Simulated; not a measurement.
**Effective masses and thermopower of ZnS under load (space group Imm2)**

Data:

```xyz
2
Lattice="0.0279 2.7250 2.6591 2.7250 0.0279 2.6591 2.7529 2.7529 0.0000" Properties=species:S:1:pos:R:3 pbc="T T T"
Zn     0.0000     0.0000     0.0096
S      1.3764     1.3764     1.3200
```

Level of theory: r2SCAN with spin-orbit coupling, rigid bands (plane waves, PAW). Condition of this run: uniaxial stress along [110] of -2 GPa (compression positive) (the target of the relaxation). Cell: cell and atoms relaxed with r2SCAN, then loaded as said.

```json
{
 "band_gap": "2.59 eV",
 "electron conductivity mass (300 K, dilute)": "0.20 mₑ",
 "hole conductivity mass (300 K, dilute)": "0.81 (x), 0.81 (y), 0.77 (z) mₑ",
 "effective density of states N_c (300 K)": "2.2e18 cm⁻³",
 "effective density of states N_v (300 K)": "2.4e19 cm⁻³",
 "density_of_states_mass_electrons": "0.199 mₑ",
 "density_of_states_mass_holes": "0.98 mₑ",
 "Seebeck coefficient, n-type 1e19 cm⁻³, 300 K": "-115 μV/K",
 "Seebeck coefficient, p-type 1e19 cm⁻³, 300 K": "350 μV/K",
 "best p-type power factor at 300 K for τ = 10 fs (best of the Cartesian axes x, y and z, which leaves out [1-10]; densities from 1e16 to 1e21 cm⁻³ tried, whether or not they can be reached)": "14.2 μW/(cm·K²) at 3e20 cm⁻³"
}
```

Rigid bands; masses and Seebeck coefficients take one relaxation time τ for all states and one kind of carrier; polarons and phonon drag are left out. The hole masses are given along the Cartesian axes, and x and y aren't principal axes under this load: holes are clearly heavier along the stretched [110] direction than along [1-10], which the equal x and y values hide.
